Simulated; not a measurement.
Consider GaAs in the zinc blende structure (space group F-43m, No. 216; a = 5.659 Å).

Now apply this change: a fraction x = 0.25 of the Ga sites is given to In, ordered in a cell of 8 atoms (starting symmetry P-4m2) and fully relaxed.

The other end (x = 1) is InAs in the zinc blende structure (space group F-43m, No. 216): 28.20 Å³/atom, gap zero.

Levels (PAW, earlier PAW set): PBEsol (420 eV, no SOC); PBEsol+SOC (420 eV, spin-orbit coupling included).

The geometry is relaxed with PBEsol.

```
Property           Value
---------------  -------
PBEsol band gap  0.08 eV
PBEsol pressure  0.0 GPa
```

Problem. How does going to PBEsol+SOC change the band gap and pressure?

Solution. The band gap changes from 0.08 eV to zero; the pressure stays 0.0 GPa.

Single points use the geometry relaxed with PBEsol. The spin-orbit shifts are approximate. Each cell is one ordered arrangement of few atoms, which overstates ordering effects compared with a random alloy. No phonon test of stability was made. The runs without spin-orbit coupling are not spin-polarised. Gaps under 0.05 eV, about the width of the smearing, are given as zero. The zero or small gap of InGa3As4 and InAs can change with the level of theory.
